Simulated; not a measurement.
The reference is Se (space group P3_121, No. 152; a = 4.506 Å, c = 4.991 Å; made of chains).

The other end (x = 1) is Te (space group P3_121, No. 152; made of chains): 36.43 Å³/atom, gap 0.54 eV.

Calculations: r2SCAN, without spin-orbit coupling.

For the base:

| Item | Value |
|---|---|
| Band gap | 1.33 eV |

Perturbation: Te replaces 66.7 % of the Se, ordered in a cell of 6 atoms (starting symmetry P2) and fully relaxed.

Starting cell:

```yaml
crystal:
  lattice:
    - [-2.36956, 4.10419, 0.00000]
    - [0.00000, 0.00000, -5.24987]
    - [-7.10867, -4.10419, 0.00000]
  atoms:
    - { symbol: Se, position: [0.89146, 0.16667, 0.89146] }
    - { symbol: Te, position: [0.39146, 0.16667, 0.39146] }
    - { symbol: Te, position: [0.21709, 0.83333, 0.00000] }
    - { symbol: Te, position: [0.71709, 0.83333, 0.50000] }
    - { symbol: Te, position: [0.39146, 0.50000, 0.60854] }
    - { symbol: Se, position: [0.89146, 0.50000, 0.10854] }
```

### Question
Predict the new gap character.

### Answer
The gap character (in this cell's own zone, which can be folded) is indirect, E → C₂–Y₂ (38 % along).

### Question
Estimate the effect on the band gap.

### Answer
The band gap decreases by 0.83 eV (1.33 eV → 0.50 eV).

These are small ordered cells, not random alloys; other orderings at the same x differ. With Te present, leaving out spin-orbit coupling can change the band edges. Whether these cells are dynamically stable was not tested. No dispersion term is included, though the crystal is made of layers, chains or molecules, so its spacings can come out too wide. k-point labels follow each cell's own Brillouin zone.
